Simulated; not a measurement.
# Alloy series in BAs

Take BAs in the zinc blende structure (space group F-43m, No. 216; a = 4.809 Å) as the base.

The other end (x = 1) is BN in the zinc blende structure (space group F-43m, No. 216): 5.95 Å³/atom, gap 4.46 eV.

N replaces a fraction x of As; each row is one arrangement (x, atoms in the cell, starting space group or random), fully relaxed.

Method: PBE, PAW, cutoff 420 eV, without spin-orbit coupling.

Notes on the quantities. mixing energy: to 0.01 eV only: unlike meshes or grids; gap character: in this cell's own zone, which can be folded; electron mass: principal values.

```json
[
 {"change": "base", "mixing energy": "–", "gap character": "–", "electron mass": "0.22, 0.22, 1.1 mₑ (off the special points)", "band gap": "1.21 eV"},
 {"change": "x(N) = 0.25, 8 atoms, Cm", "mixing energy": "+0.40 eV/atom", "gap character": "–", "electron mass": "–", "band gap": "zero"},
 {"change": "x(N) = 0.333, 6 atoms, Imm2", "mixing energy": "+0.419 eV/atom", "gap character": "indirect, Γ → G₀–X (33 % along)", "electron mass": "0.29, 0.37, 1.00 mₑ (off the special points)", "band gap": "0.16 eV"},
 {"change": "x(N) = 0.5, 8 atoms, Cm", "mixing energy": "+0.58 eV/atom", "gap character": "indirect, Γ → Y₂", "electron mass": "0.28, 0.31, 0.86 mₑ (at Y₂)", "band gap": "0.12 eV"},
 {"change": "x(N) = 0.667, 6 atoms, I-4m2", "mixing energy": "+0.629 eV/atom", "gap character": "indirect, M–S (92 % along) → M", "electron mass": "0.20, 0.20, 1.7 mₑ (at M)", "band gap": "0.81 eV"}
]
```

Each cell is one ordered arrangement of few atoms, which overstates ordering effects compared with a random alloy. Effective masses come from finite differences of ±0.01 Å⁻¹. Stability against distortions was not tested. All final runs are without spin polarisation. A zero or small gap of B4As3N, B3As2N and B2AsN can be the functional's error rather than a property of the material. Labels are those of the standard path for the cell's own space group.
